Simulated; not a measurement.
## What strain tensor (xx, yy, zz, yz, xz, xy) = (+0.82, +0.14, −3.59, −0.86, +0.41, +0.02) % does to RbCl

Base system: RbCl in the rock salt structure (space group Fm-3m, No. 225; a = 6.614 Å). Axes: x, y, z lie along the cube axes.

Modification: the symmetric strain tensor [0.0082 0.0002 0.0041; 0.0002 0.0014 -0.0086; 0.0041 -0.0086 -0.0359]; the atoms relax in the strained cell.

Computed with r2SCAN (plane waves to 500 eV, PAW, no spin-orbit coupling). Γ-centred 9×9×9 mesh, Fermi–Dirac width 0.05 eV.

```json
[
 {"quantity": "volume per atom", "base": "36.16 Å³", "changed": "35.20 Å³", "shift": "-0.966 Å³"},
 {"quantity": "space group", "base": "Fm-3m (No. 225)", "changed": "P-1 (No. 2)", "shift": "–"},
 {"quantity": "shortest interatomic distance", "base": "3.307 Å", "changed": "3.188 Å", "shift": "-0.119 Å"},
 {"quantity": "energy relative to the base (free energy F)", "base": "0 meV/atom", "changed": "+7.1 meV/atom", "shift": "+7.1 meV/atom"},
 {"quantity": "pressure (mean of the normal stresses, compression positive)", "base": "0.1 kbar", "changed": "5.9 kbar", "shift": "+5.86 kbar"},
 {"quantity": "band gap", "base": "5.55 eV", "changed": "5.58 eV", "shift": "+0.03 eV"},
 {"quantity": "gap character", "base": "direct at Γ", "changed": "direct at Γ", "shift": "–"},
 {"quantity": "electron mass", "base": "0.43 mₑ (at Γ)", "changed": "0.46 mₑ along z, 0.41 mₑ across (at Γ)", "shift": "–"},
 {"quantity": "valence-band top at Γ (three highest levels, from the VBM)", "base": "0.00, 0.00, 0.00 eV", "changed": "0.00, -0.07, -0.07 eV", "shift": "–"},
 {"quantity": "valley order (the lowest conduction-band minima on the path, energy above the VBM, named in the base's zone)", "base": "Γ 5.55 eV; X along ⟨100⟩ 6.67 eV", "changed": "Γ 5.58 eV; X along [001] 6.55 eV; X along [010] 6.62 eV; X along [100] 6.63 eV", "shift": "–"},
 {"quantity": "stress (xx, yy, zz, yz, xz, xy; compression positive)", "base": "–", "changed": "(-0.14, 0.10, 1.82, 0.07, -0.04, 0.00) GPa", "shift": "–"}
]
```

Final structure:

```xyz
2
Lattice="0.0142 3.2831 3.1598 3.3476 -0.0278 3.2018 3.3347 3.3122 -0.0149" Properties=species:S:1:pos:R:3 pbc="T T T"
Cl     0.0000     0.0000     0.0000
Rb     3.3483     3.2838     3.1733
```

Masses are band curvatures over ±0.01 Å⁻¹ around the edge. No phonon test of stability was made. k-point labels follow each cell's own Brillouin zone.

The program is a quantum-chemistry and plane-wave code.
